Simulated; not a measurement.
CoSi2, magnetic orders

Take CoSi2 (space group Fm-3m, No. 225; a = 5.315 Å; non-magnetic) as the base.

Each order is relaxed in cell and atoms; arrows give the starting signs on the magnetic atoms.

All numbers come from an electronic-structure code, r2SCAN, PAW, cutoff 500 eV, spin-orbit coupling left out.

Notes on the quantities. space group: of the atoms, moments ignored.

```tsv
variant	space group	shortest interatomic distance
base	Fm-3m (No. 225)	2.301 Å
↑↓ start, q = (0, 0, 1/2), 6 atoms	Fm-3m (No. 225)	2.301 Å
non-magnetic	Fm-3m (No. 225)	2.301 Å
↑↓ start, q = (0, 1/2, 1/2), 6 atoms	Fm-3m (No. 225)	2.302 Å
```

No phonon test of stability was made. Starting moments died away, wholly or in part, for ↑↓ start, q = (0, 0, 1/2), 6 atoms, the base and ↑↓ start, q = (0, 1/2, 1/2), 6 atoms; another magnetic solution may exist. All final runs are without spin polarisation, so the four rows describe the same non-magnetic crystal, and the difference in the last digit of the distance is numerical, not an effect of magnetic order. An odd electron count without spin: CoSi2.
